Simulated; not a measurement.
Start from AgCl in the rock salt structure (space group Fm-3m, No. 225; a = 5.447 Å). Axes: x, y, z lie along the cube axes.

Calculations: DFT with PBEsol, PAW potentials and a 420 eV plane-wave cutoff, no SOC.

Base values:

The band gap is 0.72 eV.

Now apply this change: compressive biaxial strain of 1.00 % in the plane normal to [001], as in epitaxy on a mismatched substrate; the out-of-plane cell vector and the atoms relax.

Q: What happens to the ratio −ε⊥/ε∥ and band gap?

A: The ratio −ε⊥/ε∥ comes out as 1.24; the band gap falls by 0.07 eV to 0.65 eV.

No phonon test of stability was made.
